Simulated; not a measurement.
Starting geometry of a relaxation of a model of amorphous Si28C16N24 on rock-salt TiN (001), as a machine-learned potential (CHGNet) left it. It is a model cell: composition and starting density were chosen by hand.

```yaml
crystal:
  lattice:
    - [9.00904, 0.00000, 0.00000]
    - [0.00000, 9.00904, 0.00000]
    - [0.00000, 0.00000, 20.62628]
  atoms:
    - { symbol: N, position: [0.19154, 0.16092, 0.99966] }
    - { symbol: N, position: [0.18335, 0.49607, 0.01014] }
    - { symbol: N, position: [0.19023, 0.84025, 0.01518] }
    - { symbol: N, position: [0.51873, 0.17530, 0.01448] }
    - { symbol: N, position: [0.51541, 0.51088, 0.01341] }
    - { symbol: N, position: [0.52079, 0.83527, 0.01697] }
    - { symbol: N, position: [0.84535, 0.17862, 0.00892] }
    - { symbol: N, position: [0.85183, 0.50899, 0.01526] }
    - { symbol: N, position: [0.85432, 0.84194, 0.00990] }
    - { symbol: N, position: [0.02097, 0.00930, 0.11635] }
    - { symbol: N, position: [0.02106, 0.33861, 0.11637] }
    - { symbol: N, position: [0.02165, 0.67476, 0.11460] }
    - { symbol: N, position: [0.35510, 0.00878, 0.11456] }
    - { symbol: N, position: [0.35230, 0.33996, 0.11361] }
    - { symbol: N, position: [0.35259, 0.67395, 0.11584] }
    - { symbol: N, position: [0.68845, 0.00836, 0.11527] }
    - { symbol: N, position: [0.68650, 0.34258, 0.11432] }
    - { symbol: N, position: [0.68836, 0.67581, 0.11574] }
    - { symbol: N, position: [0.19027, 0.17357, 0.22175] }
    - { symbol: N, position: [0.18934, 0.50965, 0.21894] }
    - { symbol: N, position: [0.18983, 0.84563, 0.22200] }
    - { symbol: N, position: [0.52101, 0.17541, 0.22275] }
    - { symbol: N, position: [0.52121, 0.51038, 0.21992] }
    - { symbol: N, position: [0.52029, 0.84420, 0.22243] }
    - { symbol: N, position: [0.85620, 0.17529, 0.22014] }
    - { symbol: N, position: [0.85570, 0.51061, 0.22013] }
    - { symbol: N, position: [0.85664, 0.84411, 0.22179] }
    - { symbol: N, position: [0.01977, 0.00899, 0.33777] }
    - { symbol: N, position: [0.02240, 0.34206, 0.32087] }
    - { symbol: N, position: [0.02192, 0.67822, 0.32171] }
    - { symbol: N, position: [0.36509, 0.02130, 0.35256] }
    - { symbol: N, position: [0.35921, 0.34311, 0.32211] }
    - { symbol: N, position: [0.35521, 0.68244, 0.32538] }
    - { symbol: N, position: [0.69206, 0.00976, 0.31978] }
    - { symbol: N, position: [0.69360, 0.34746, 0.32027] }
    - { symbol: N, position: [0.69117, 0.67745, 0.32245] }
    - { symbol: Ti, position: [0.02555, 0.00185, 0.01810] }
    - { symbol: Ti, position: [0.00889, 0.33695, 0.01837] }
    - { symbol: Ti, position: [0.02110, 0.67302, 0.00351] }
    - { symbol: Ti, position: [0.36972, 0.99978, 0.00565] }
    - { symbol: Ti, position: [0.36015, 0.33547, 0.00730] }
    - { symbol: Ti, position: [0.35118, 0.67535, 0.01794] }
    - { symbol: Ti, position: [0.68080, 0.00907, 0.01220] }
    - { symbol: Ti, position: [0.67409, 0.35605, 0.00675] }
    - { symbol: Ti, position: [0.68515, 0.67454, 0.01776] }
    - { symbol: Ti, position: [0.19022, 0.17241, 0.11468] }
    - { symbol: Ti, position: [0.18639, 0.50669, 0.11544] }
    - { symbol: Ti, position: [0.18775, 0.84183, 0.11636] }
    - { symbol: Ti, position: [0.52052, 0.17594, 0.11533] }
    - { symbol: Ti, position: [0.51956, 0.50618, 0.11651] }
    - { symbol: Ti, position: [0.52053, 0.84386, 0.11782] }
    - { symbol: Ti, position: [0.85076, 0.17474, 0.11564] }
    - { symbol: Ti, position: [0.85460, 0.50905, 0.11589] }
    - { symbol: Ti, position: [0.85633, 0.84184, 0.11735] }
    - { symbol: Ti, position: [0.02253, 0.00853, 0.22109] }
    - { symbol: Ti, position: [0.02309, 0.34117, 0.21842] }
    - { symbol: Ti, position: [0.02196, 0.67937, 0.21906] }
    - { symbol: Ti, position: [0.35615, 0.01004, 0.21738] }
    - { symbol: Ti, position: [0.35584, 0.34047, 0.21761] }
    - { symbol: Ti, position: [0.35472, 0.67874, 0.21942] }
    - { symbol: Ti, position: [0.68767, 0.00940, 0.21998] }
    - { symbol: Ti, position: [0.68780, 0.34167, 0.21836] }
    - { symbol: Ti, position: [0.68916, 0.67937, 0.21949] }
    - { symbol: Ti, position: [0.18902, 0.18045, 0.32215] }
    - { symbol: Ti, position: [0.17957, 0.51081, 0.31721] }
    - { symbol: Ti, position: [0.18267, 0.84144, 0.32362] }
    - { symbol: Ti, position: [0.53743, 0.18072, 0.32851] }
    - { symbol: Ti, position: [0.52957, 0.51162, 0.31816] }
    - { symbol: Ti, position: [0.53338, 0.84651, 0.32493] }
    - { symbol: Ti, position: [0.85647, 0.18071, 0.31889] }
    - { symbol: Ti, position: [0.85626, 0.51162, 0.31810] }
    - { symbol: Ti, position: [0.84843, 0.84223, 0.32737] }
    - { symbol: Si, position: [0.48125, 0.43069, 0.58223] }
    - { symbol: Si, position: [0.34639, 0.39362, 0.40631] }
    - { symbol: Si, position: [0.83751, 0.86216, 0.92340] }
    - { symbol: Si, position: [0.49315, 0.23917, 0.46821] }
    - { symbol: Si, position: [0.75389, 0.32080, 0.48471] }
    - { symbol: Si, position: [0.28501, 0.61094, 0.66341] }
    - { symbol: Si, position: [0.66829, 0.78926, 0.48055] }
    - { symbol: Si, position: [0.02806, 0.95898, 0.42298] }
    - { symbol: Si, position: [0.57107, 0.06471, 0.77641] }
    - { symbol: Si, position: [0.99202, 0.24662, 0.60648] }
    - { symbol: Si, position: [0.17398, 0.17975, 0.91172] }
    - { symbol: Si, position: [0.41909, 0.30647, 0.70910] }
    - { symbol: Si, position: [0.99138, 0.55405, 0.55303] }
    - { symbol: Si, position: [0.39384, 0.56873, 0.79961] }
    - { symbol: Si, position: [0.29721, 0.08083, 0.70510] }
    - { symbol: Si, position: [0.71362, 0.65361, 0.73358] }
    - { symbol: Si, position: [0.34004, 0.67461, 0.41032] }
    - { symbol: Si, position: [0.57725, 0.88530, 0.63353] }
    - { symbol: Si, position: [0.33188, 0.12041, 0.57899] }
    - { symbol: Si, position: [0.32352, 0.92883, 0.84034] }
    - { symbol: Si, position: [0.13672, 0.45490, 0.92582] }
    - { symbol: Si, position: [0.36144, 0.96182, 0.43441] }
    - { symbol: Si, position: [0.05233, 0.17371, 0.49110] }
    - { symbol: Si, position: [0.75685, 0.03512, 0.50105] }
    - { symbol: Si, position: [0.01560, 0.88413, 0.84035] }
    - { symbol: Si, position: [0.82373, 0.21516, 0.92124] }
    - { symbol: Si, position: [0.94160, 0.53080, 0.69461] }
    - { symbol: Si, position: [0.59233, 0.38390, 0.83365] }
    - { symbol: C, position: [0.03654, 0.91640, 0.70916] }
    - { symbol: C, position: [0.27837, 0.81576, 0.65536] }
    - { symbol: C, position: [0.08646, 0.06491, 0.69821] }
    - { symbol: C, position: [0.72371, 0.03070, 0.90593] }
    - { symbol: C, position: [0.13090, 0.71322, 0.85127] }
    - { symbol: C, position: [0.60966, 0.67915, 0.65454] }
    - { symbol: C, position: [0.30561, 0.34917, 0.89751] }
    - { symbol: C, position: [0.29753, 0.53047, 0.57524] }
    - { symbol: C, position: [0.86831, 0.18425, 0.53732] }
    - { symbol: C, position: [0.36755, 0.94600, 0.63751] }
    - { symbol: C, position: [0.07504, 0.64268, 0.90579] }
    - { symbol: C, position: [0.76986, 0.85703, 0.74206] }
    - { symbol: C, position: [0.58852, 0.01831, 0.86797] }
    - { symbol: C, position: [0.92142, 0.88936, 0.75689] }
    - { symbol: C, position: [0.13161, 0.80272, 0.68458] }
    - { symbol: C, position: [0.28209, 0.72741, 0.82857] }
    - { symbol: N, position: [0.16020, 0.01925, 0.86500] }
    - { symbol: N, position: [0.43614, 0.26663, 0.62350] }
    - { symbol: N, position: [0.15316, 0.18112, 0.56562] }
    - { symbol: N, position: [0.39320, 0.08635, 0.49981] }
    - { symbol: N, position: [0.69440, 0.34639, 0.90123] }
    - { symbol: N, position: [0.09569, 0.65308, 0.68765] }
    - { symbol: N, position: [0.95545, 0.43400, 0.61892] }
    - { symbol: N, position: [0.58232, 0.37044, 0.51846] }
    - { symbol: N, position: [0.00778, 0.28672, 0.91000] }
    - { symbol: N, position: [0.83328, 0.89551, 0.44767] }
    - { symbol: N, position: [0.18241, 0.54041, 0.54129] }
    - { symbol: N, position: [0.99755, 0.17110, 0.68227] }
    - { symbol: N, position: [0.59372, 0.56459, 0.79793] }
    - { symbol: N, position: [0.49540, 0.81249, 0.43352] }
    - { symbol: N, position: [0.58164, 0.56692, 0.62073] }
    - { symbol: N, position: [0.66645, 0.95753, 0.71361] }
    - { symbol: N, position: [0.19916, 0.84646, 0.43161] }
    - { symbol: N, position: [0.38778, 0.00994, 0.77093] }
    - { symbol: N, position: [0.39810, 0.40821, 0.85332] }
    - { symbol: N, position: [0.34997, 0.48951, 0.72297] }
    - { symbol: N, position: [0.65597, 0.91316, 0.55182] }
    - { symbol: N, position: [0.66222, 0.16848, 0.44038] }
    - { symbol: N, position: [0.45828, 0.98092, 0.89594] }
    - { symbol: N, position: [0.57595, 0.25867, 0.76420] }
```

Method: PBE, scalar-relativistic without spin-orbit coupling (plane waves to 420 eV, PAW). Sampling: a 2×2×1 Γ-centred mesh; Fermi-Dirac width 0.1 eV; no spin polarisation. The cell may change along c alone.

Bonds are counted up to N-N 1.70 Å, N-Ti 2.64 Å, N-Si 2.12 Å, N-C 1.64 Å, Ti-Ti 3.12 Å, Ti-Si 2.78 Å, Ti-C 2.40 Å, Si-Si 2.60 Å, Si-C 2.19 Å, C-C 1.78 Å. Two cations that share two anions don't count as bonded, nor two that share one unless they lie closer than Ti-Ti 3.04 Å, Ti-Si 2.71 Å, Ti-C 2.33 Å, Si-Si 2.38 Å, Si-C 2.00 Å, C-C 1.63 Å.

Q: What does the relaxation do?

A: The energy falls by 53 meV/atom in 33 steps, and the largest force component goes from 2.24 to 0.018 eV/Å. The calculation finished and met its thresholds. The volume changes by -4.6 %, to 1597.3 Å³ (the energy change holds a step of up to some meV/atom where a fresh plane-wave basis is taken at the new cell). Stress components of up to 3.2 GPa stay. Mean coordination at one set of cut-offs (metal atoms count anions alone where O, N, F or Cl are present; crystal and film together): N 4.65 to 4.65, Ti 5.67 to 5.69, Si 3.82 to 3.86, C 3.25 to 3.25.

Q: How do the atoms move (Å, apart from the cell's own change and a common shift)?

A: 
| atom | dx | dy | dz |
|---|---|---|---|
| Si74 | -1.18 | 0.14 | 0.90 |
| N131 | -0.15 | 0.63 | -0.73 |
| N138 | 0.84 | 0.03 | -0.09 |
| Si79 | -0.27 | -0.31 | 0.61 |
| Si76 | -0.34 | 0.37 | -0.36 |
| N128 | 0.03 | 0.34 | 0.44 |
| Si85 | -0.43 | -0.17 | -0.29 |
| Si73 | -0.04 | 0.30 | -0.44 |
| Si99 | -0.17 | 0.45 | -0.24 |
| N124 | 0.06 | 0.18 | -0.45 |
| N127 | -0.23 | -0.31 | -0.26 |
| Ti70 | -0.13 | -0.05 | 0.45 |
| N118 | 0.18 | 0.33 | -0.24 |
| Si75 | -0.26 | -0.28 | -0.17 |
| C111 | -0.17 | -0.22 | -0.31 |
| Si89 | -0.01 | -0.01 | 0.41 |
| N122 | -0.12 | 0.30 | -0.23 |
| N126 | 0.37 | -0.08 | 0.09 |
| C106 | -0.18 | 0.27 | -0.19 |
| Si93 | -0.04 | -0.11 | -0.33 |
| Si78 | -0.15 | 0.21 | -0.22 |
| Si82 | -0.01 | 0.10 | 0.32 |
| C102 | -0.09 | 0.29 | -0.13 |
| C115 | -0.06 | 0.31 | -0.08 |
| Si80 | 0.19 | -0.04 | 0.27 |
| C103 | 0.01 | 0.24 | 0.23 |
| Si96 | 0.30 | -0.05 | -0.01 |
| N119 | 0.06 | 0.16 | 0.24 |
| N136 | -0.01 | 0.20 | -0.21 |
| C110 | 0.02 | 0.28 | -0.09 |
| Si84 | 0.04 | 0.19 | -0.21 |
| Si91 | 0.12 | 0.25 | -0.02 |
| C108 | -0.21 | 0.07 | -0.17 |
| C101 | -0.02 | 0.25 | 0.11 |
| N130 | 0.01 | -0.07 | 0.27 |
| Si90 | 0.01 | 0.27 | 0.02 |
| Si77 | 0.20 | 0.02 | 0.18 |
| N30 | 0.00 | -0.10 | 0.24 |
| C109 | 0.11 | -0.01 | 0.23 |
| N120 | 0.05 | 0.22 | -0.11 |
| N36 | 0.00 | -0.10 | 0.23 |
| Si95 | 0.15 | 0.13 | 0.15 |
| N140 | 0.03 | 0.15 | -0.19 |
| Si88 | -0.20 | 0.10 | -0.12 |
| N33 | 0.01 | -0.12 | 0.21 |
| Si98 | 0.08 | -0.11 | -0.20 |
| N133 | 0.13 | -0.02 | 0.20 |
| Ti72 | 0.05 | -0.08 | 0.21 |
| Ti39 | 0.02 | -0.12 | -0.19 |
| N132 | 0.09 | 0.17 | -0.12 |
| Ti65 | 0.00 | -0.12 | 0.19 |
| Si87 | -0.01 | 0.21 | 0.03 |
| Si81 | 0.06 | 0.17 | -0.12 |
| Ti37 | 0.08 | -0.17 | -0.07 |
| N34 | -0.01 | -0.10 | 0.17 |
| Si83 | 0.07 | -0.04 | -0.17 |
| N29 | -0.05 | -0.08 | 0.17 |
| N3 | 0.02 | -0.12 | -0.14 |
| N123 | -0.15 | 0.11 | 0.02 |
| N28 | 0.12 | -0.06 | 0.13 |
| Ti69 | 0.06 | -0.11 | 0.13 |
| Ti68 | -0.03 | -0.13 | 0.12 |
| Ti45 | 0.01 | -0.10 | -0.14 |
| Ti66 | 0.01 | -0.15 | 0.08 |
| N5 | 0.02 | -0.07 | -0.15 |
| Si94 | 0.12 | 0.00 | 0.12 |
| N35 | -0.03 | -0.05 | 0.16 |
| N7 | 0.07 | -0.10 | -0.11 |
| N121 | 0.08 | -0.08 | -0.11 |
| N125 | 0.06 | -0.04 | -0.14 |
| Ti71 | 0.01 | -0.06 | 0.14 |
| N137 | 0.08 | 0.13 | 0.02 |
| N134 | 0.08 | 0.11 | -0.05 |
| N135 | 0.09 | 0.07 | -0.08 |
| N117 | -0.03 | -0.05 | -0.13 |
| N25 | 0.00 | -0.08 | 0.11 |
| Ti57 | 0.02 | -0.07 | 0.11 |
| N27 | 0.00 | -0.09 | 0.10 |
| C107 | -0.01 | -0.07 | -0.12 |
| N129 | 0.03 | 0.08 | -0.11 |
| N24 | 0.02 | -0.09 | 0.10 |
| N2 | -0.02 | -0.06 | -0.12 |
| N4 | 0.03 | -0.08 | -0.10 |
| N6 | 0.04 | -0.08 | -0.09 |
| N1 | 0.02 | -0.09 | -0.09 |
| Ti58 | 0.04 | -0.09 | 0.08 |
| Ti48 | 0.00 | -0.11 | 0.05 |
| Ti62 | 0.01 | -0.11 | 0.06 |
| C104 | 0.06 | -0.05 | -0.09 |
| N26 | 0.00 | -0.08 | 0.09 |
| Si100 | 0.04 | 0.05 | -0.10 |
| Ti42 | 0.06 | -0.07 | -0.07 |
| N23 | 0.02 | -0.08 | 0.08 |
| Ti44 | 0.03 | -0.11 | -0.03 |
| Ti56 | -0.02 | -0.10 | 0.05 |
| Ti46 | 0.02 | -0.08 | 0.07 |
| Si92 | 0.03 | -0.02 | -0.10 |
| N9 | 0.06 | -0.08 | -0.04 |
| N8 | 0.02 | -0.08 | -0.07 |
| Ti61 | 0.04 | -0.08 | 0.05 |
| N21 | 0.00 | -0.09 | 0.05 |
| Ti60 | 0.00 | -0.09 | 0.06 |
| Ti40 | 0.03 | -0.10 | 0.02 |
| Ti47 | -0.03 | -0.09 | -0.03 |
| Ti51 | 0.04 | -0.09 | 0.02 |
| N13 | 0.01 | -0.10 | 0.01 |
| Ti50 | 0.02 | -0.09 | 0.02 |
| Ti54 | 0.01 | -0.10 | 0.00 |
| Ti63 | 0.00 | -0.06 | 0.08 |
| N20 | -0.02 | -0.08 | 0.05 |
| N31 | 0.03 | -0.09 | 0.01 |
| N19 | 0.00 | -0.07 | 0.06 |
| N15 | 0.02 | -0.09 | -0.01 |
| N22 | 0.01 | -0.08 | 0.05 |
| Ti59 | -0.01 | -0.06 | 0.07 |
| C114 | -0.08 | 0.03 | 0.03 |
| N10 | 0.01 | -0.09 | -0.02 |
| Ti67 | -0.06 | -0.03 | 0.06 |
| Ti41 | 0.04 | -0.06 | -0.05 |
| Ti49 | 0.01 | -0.08 | 0.03 |
| N18 | 0.00 | -0.08 | -0.02 |
| Si86 | 0.03 | 0.04 | -0.06 |
| Si97 | -0.04 | -0.03 | 0.07 |
| N12 | 0.00 | -0.08 | 0.00 |
| Ti64 | -0.01 | 0.01 | 0.08 |
| N16 | 0.02 | -0.07 | 0.02 |
| N11 | -0.01 | -0.08 | 0.01 |
| C112 | -0.04 | 0.03 | -0.06 |
| C113 | 0.03 | 0.06 | -0.04 |
| N32 | -0.06 | -0.03 | 0.04 |
| Ti55 | -0.01 | -0.07 | 0.02 |
| N17 | 0.01 | -0.07 | -0.01 |
| C105 | 0.05 | 0.06 | 0.01 |
| N14 | 0.00 | -0.07 | -0.02 |
| Ti53 | 0.01 | -0.05 | 0.05 |
| N139 | 0.06 | -0.01 | -0.03 |
| Ti52 | -0.01 | -0.05 | -0.02 |
| Ti38 | -0.03 | -0.01 | -0.04 |
| Ti43 | -0.01 | -0.05 | 0.01 |
| C116 | 0.01 | 0.02 | -0.04 |
